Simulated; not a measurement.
Starting geometry of a relaxation of a model of amorphous Ga$_{28}$O$_{42}$, as a machine-learned potential (CHGNet) and a short ab initio anneal left it, thermal displacements included (the thermostat lags, so the frame can be far hotter than the set 300 K). It is a model cell: composition and starting density were chosen by hand, and all elements were melted together.

```yaml
crystal:
  lattice:
    - [9.73104, 0.00000, 0.00000]
    - [0.00000, 9.73104, 0.00000]
    - [0.00000, 0.00000, 9.73104]
  atoms:
    - { symbol: Ga, position: [0.72459, 0.71133, 0.59553] }
    - { symbol: Ga, position: [0.85457, 0.91611, 0.36564] }
    - { symbol: Ga, position: [0.57404, 0.44426, 0.69286] }
    - { symbol: Ga, position: [0.76368, 0.46687, 0.97974] }
    - { symbol: Ga, position: [0.84123, 0.17228, 0.88642] }
    - { symbol: Ga, position: [0.60457, 0.33823, 0.25556] }
    - { symbol: Ga, position: [0.87576, 0.37422, 0.43491] }
    - { symbol: Ga, position: [0.19413, 0.52668, 0.82590] }
    - { symbol: Ga, position: [0.22824, 0.83672, 0.16988] }
    - { symbol: Ga, position: [0.04944, 0.13297, 0.31003] }
    - { symbol: Ga, position: [0.67053, 0.94835, 0.84022] }
    - { symbol: Ga, position: [0.43333, 0.37275, 0.98168] }
    - { symbol: Ga, position: [0.72156, 0.16940, 0.57535] }
    - { symbol: Ga, position: [0.18399, 0.26341, 0.01154] }
    - { symbol: Ga, position: [0.67653, 0.70735, 0.13690] }
    - { symbol: Ga, position: [0.07005, 0.70681, 0.45388] }
    - { symbol: Ga, position: [0.38488, 0.68241, 0.60842] }
    - { symbol: Ga, position: [0.12038, 0.20680, 0.62195] }
    - { symbol: Ga, position: [0.89505, 0.72564, 0.89803] }
    - { symbol: Ga, position: [0.71416, 0.06102, 0.16677] }
    - { symbol: Ga, position: [0.40311, 0.10929, 0.73221] }
    - { symbol: Ga, position: [0.52678, 0.97534, 0.40134] }
    - { symbol: Ga, position: [0.15867, 0.40820, 0.42106] }
    - { symbol: Ga, position: [0.92764, 0.43964, 0.69541] }
    - { symbol: Ga, position: [0.41308, 0.82093, 0.92114] }
    - { symbol: Ga, position: [0.13962, 0.98233, 0.88919] }
    - { symbol: Ga, position: [0.25106, 0.95773, 0.48574] }
    - { symbol: Ga, position: [0.38360, 0.56888, 0.23308] }
    - { symbol: O, position: [0.56234, 0.24060, 0.68600] }
    - { symbol: O, position: [0.20168, 0.77186, 0.55203] }
    - { symbol: O, position: [0.25665, 0.57231, 0.36394] }
    - { symbol: O, position: [0.77351, 0.08411, 0.73421] }
    - { symbol: O, position: [0.40600, 0.04361, 0.55283] }
    - { symbol: O, position: [0.43805, 0.39781, 0.18295] }
    - { symbol: O, position: [0.71529, 0.06059, 0.98309] }
    - { symbol: O, position: [0.01778, 0.51329, 0.50202] }
    - { symbol: O, position: [0.08382, 0.04354, 0.47058] }
    - { symbol: O, position: [0.72221, 0.86092, 0.22962] }
    - { symbol: O, position: [0.19311, 0.16077, 0.18383] }
    - { symbol: O, position: [0.99711, 0.59953, 0.79214] }
    - { symbol: O, position: [0.24879, 0.26306, 0.48024] }
    - { symbol: O, position: [0.60522, 0.57168, 0.26136] }
    - { symbol: O, position: [0.54264, 0.76956, 0.54915] }
    - { symbol: O, position: [0.70695, 0.99015, 0.49774] }
    - { symbol: O, position: [0.87419, 0.08244, 0.27532] }
    - { symbol: O, position: [0.75882, 0.35377, 0.12940] }
    - { symbol: O, position: [0.59293, 0.79864, 0.98873] }
    - { symbol: O, position: [0.88631, 0.76927, 0.48722] }
    - { symbol: O, position: [0.23979, 0.43595, 0.97783] }
    - { symbol: O, position: [0.00789, 0.33270, 0.30776] }
    - { symbol: O, position: [0.98187, 0.88644, 0.93013] }
    - { symbol: O, position: [0.91057, 0.27496, 0.59671] }
    - { symbol: O, position: [0.47011, 0.93943, 0.78202] }
    - { symbol: O, position: [0.81966, 0.63594, 0.04356] }
    - { symbol: O, position: [0.27927, 0.94956, 0.01035] }
    - { symbol: O, position: [0.05930, 0.79276, 0.26835] }
    - { symbol: O, position: [0.74419, 0.52182, 0.61482] }
    - { symbol: O, position: [0.35675, 0.19982, 0.91425] }
    - { symbol: O, position: [0.30026, 0.69001, 0.80912] }
    - { symbol: O, position: [0.35030, 0.89943, 0.32863] }
    - { symbol: O, position: [0.34460, 0.70380, 0.08972] }
    - { symbol: O, position: [0.69707, 0.32968, 0.43525] }
    - { symbol: O, position: [0.56788, 0.48074, 0.89314] }
    - { symbol: O, position: [0.83269, 0.35713, 0.84817] }
    - { symbol: O, position: [0.42618, 0.51030, 0.61581] }
    - { symbol: O, position: [0.04037, 0.15557, 0.92493] }
    - { symbol: O, position: [0.75343, 0.77840, 0.77357] }
    - { symbol: O, position: [0.13307, 0.37991, 0.72135] }
    - { symbol: O, position: [0.56359, 0.13599, 0.24691] }
    - { symbol: O, position: [0.19996, 0.06667, 0.72654] }
```

These are PBE, scalar-relativistic without spin-orbit coupling (plane waves to 420 eV, PAW) values and carry that method's errors. Sampling: the zone centre alone; Fermi-Dirac width 0.02 eV; no spin polarisation. The cell may change its volume and shape.

Bonds are counted up to Ga-Ga 2.68 Å, Ga-O 2.32 Å, O-O 1.58 Å. Two cations that share two anions don't count as bonded, nor two that share one unless they lie closer than Ga-Ga 2.61 Å.

Q: What does the relaxation do?

A: The energy falls by 125 meV/atom in 18 steps, and the largest force component goes from 3.98 to 0.010 eV/Å. Self-consistency was reached. The volume changes by -1.2 %, to 910.1 Å³ (the energy change holds a step of up to some meV/atom where a fresh plane-wave basis is taken at the new cell). Stress components of up to 0.1 GPa stay. Mean coordination at one set of cut-offs (metal atoms count anions alone where O, N, F or Cl are present): Ga 4.29 to 4.39, O 2.86 to 2.93.

Q: How do the atoms move (Å, apart from the cell's own change and a common shift)?

A: 
```json
[
 {"atom": "O65", "dx": "-0.43", "dy": "-0.16", "dz": "0.52"},
 {"atom": "Ga9", "dx": "0.10", "dy": "0.65", "dz": "0.19"},
 {"atom": "O56", "dx": "0.13", "dy": "0.44", "dz": "0.30"},
 {"atom": "O62", "dx": "-0.28", "dy": "0.35", "dz": "-0.25"},
 {"atom": "Ga14", "dx": "0.11", "dy": "-0.50", "dz": "0.04"},
 {"atom": "O46", "dx": "-0.27", "dy": "-0.33", "dz": "-0.19"},
 {"atom": "O61", "dx": "-0.13", "dy": "0.31", "dz": "0.31"},
 {"atom": "Ga10", "dx": "0.29", "dy": "0.33", "dz": "0.09"},
 {"atom": "O32", "dx": "0.36", "dy": "-0.22", "dz": "0.14"},
 {"atom": "Ga22", "dx": "-0.03", "dy": "0.43", "dz": "0.01"},
 {"atom": "O41", "dx": "-0.27", "dy": "-0.02", "dz": "-0.33"},
 {"atom": "O39", "dx": "0.15", "dy": "-0.39", "dz": "-0.04"},
 {"atom": "Ga8", "dx": "0.15", "dy": "-0.32", "dz": "-0.22"},
 {"atom": "Ga19", "dx": "0.17", "dy": "-0.20", "dz": "-0.32"},
 {"atom": "O42", "dx": "-0.03", "dy": "0.30", "dz": "-0.25"},
 {"atom": "Ga17", "dx": "-0.08", "dy": "0.09", "dz": "0.37"},
 {"atom": "O68", "dx": "-0.19", "dy": "-0.31", "dz": "-0.12"},
 {"atom": "Ga28", "dx": "0.18", "dy": "0.32", "dz": "-0.06"},
 {"atom": "O40", "dx": "0.27", "dy": "-0.17", "dz": "-0.17"},
 {"atom": "O52", "dx": "-0.14", "dy": "-0.06", "dz": "-0.32"},
 {"atom": "Ga13", "dx": "0.13", "dy": "-0.22", "dz": "0.24"},
 {"atom": "Ga23", "dx": "0.05", "dy": "0.18", "dz": "-0.28"},
 {"atom": "Ga26", "dx": "-0.32", "dy": "-0.03", "dz": "-0.08"},
 {"atom": "Ga11", "dx": "0.18", "dy": "-0.22", "dz": "0.15"},
 {"atom": "Ga7", "dx": "-0.14", "dy": "0.15", "dz": "-0.25"},
 {"atom": "O66", "dx": "-0.10", "dy": "-0.12", "dz": "0.27"},
 {"atom": "O49", "dx": "-0.19", "dy": "-0.23", "dz": "-0.01"},
 {"atom": "Ga15", "dx": "0.16", "dy": "0.25", "dz": "-0.05"},
 {"atom": "O53", "dx": "0.21", "dy": "0.02", "dz": "0.21"},
 {"atom": "O51", "dx": "-0.23", "dy": "-0.18", "dz": "-0.02"},
 {"atom": "O50", "dx": "0.07", "dy": "0.18", "dz": "-0.21"},
 {"atom": "Ga25", "dx": "-0.13", "dy": "-0.13", "dz": "0.22"},
 {"atom": "O54", "dx": "0.07", "dy": "-0.17", "dz": "-0.22"},
 {"atom": "O55", "dx": "-0.22", "dy": "-0.08", "dz": "-0.15"},
 {"atom": "O43", "dx": "-0.05", "dy": "-0.26", "dz": "-0.02"},
 {"atom": "O60", "dx": "0.10", "dy": "0.23", "dz": "0.10"},
 {"atom": "O44", "dx": "0.01", "dy": "0.19", "dz": "-0.17"},
 {"atom": "O38", "dx": "0.14", "dy": "0.21", "dz": "0.01"},
 {"atom": "O57", "dx": "-0.06", "dy": "-0.05", "dz": "0.24"},
 {"atom": "O45", "dx": "0.24", "dy": "0.06", "dz": "-0.04"},
 {"atom": "Ga3", "dx": "-0.07", "dy": "-0.19", "dz": "0.13"},
 {"atom": "O58", "dx": "0.21", "dy": "0.05", "dz": "0.04"},
 {"atom": "Ga18", "dx": "-0.08", "dy": "-0.12", "dz": "-0.17"},
 {"atom": "Ga2", "dx": "0.21", "dy": "0.03", "dz": "0.00"},
 {"atom": "Ga20", "dx": "0.20", "dy": "0.07", "dz": "0.00"},
 {"atom": "O36", "dx": "-0.15", "dy": "0.03", "dz": "-0.14"},
 {"atom": "Ga4", "dx": "-0.16", "dy": "-0.12", "dz": "0.06"},
 {"atom": "O34", "dx": "-0.19", "dy": "0.06", "dz": "-0.04"},
 {"atom": "O59", "dx": "0.10", "dy": "-0.01", "dz": "0.17"},
 {"atom": "Ga16", "dx": "0.08", "dy": "-0.06", "dz": "-0.17"},
 {"atom": "Ga27", "dx": "-0.04", "dy": "-0.10", "dz": "0.15"},
 {"atom": "O67", "dx": "0.10", "dy": "-0.08", "dz": "-0.13"},
 {"atom": "Ga21", "dx": "0.10", "dy": "-0.06", "dz": "0.13"},
 {"atom": "Ga12", "dx": "-0.10", "dy": "0.01", "dz": "0.13"},
 {"atom": "Ga6", "dx": "-0.13", "dy": "-0.08", "dz": "-0.05"},
 {"atom": "O31", "dx": "-0.03", "dy": "0.15", "dz": "-0.03"},
 {"atom": "O30", "dx": "0.04", "dy": "0.01", "dz": "0.15"},
 {"atom": "O37", "dx": "-0.11", "dy": "0.03", "dz": "0.10"},
 {"atom": "O63", "dx": "-0.04", "dy": "-0.13", "dz": "0.02"},
 {"atom": "O48", "dx": "-0.06", "dy": "-0.04", "dz": "-0.09"},
 {"atom": "O69", "dx": "0.04", "dy": "0.01", "dz": "0.11"},
 {"atom": "O47", "dx": "0.03", "dy": "0.09", "dz": "0.03"},
 {"atom": "O35", "dx": "-0.01", "dy": "0.09", "dz": "0.05"},
 {"atom": "Ga24", "dx": "0.01", "dy": "-0.01", "dz": "-0.10"},
 {"atom": "O33", "dx": "-0.02", "dy": "0.09", "dz": "0.02"},
 {"atom": "O29", "dx": "0.06", "dy": "-0.04", "dz": "-0.03"},
 {"atom": "Ga5", "dx": "0.03", "dy": "0.06", "dz": "0.03"},
 {"atom": "O70", "dx": "-0.02", "dy": "-0.03", "dz": "0.02"},
 {"atom": "Ga1", "dx": "-0.02", "dy": "-0.03", "dz": "-0.01"},
 {"atom": "O64", "dx": "0.02", "dy": "0.01", "dz": "-0.02"}
]
```
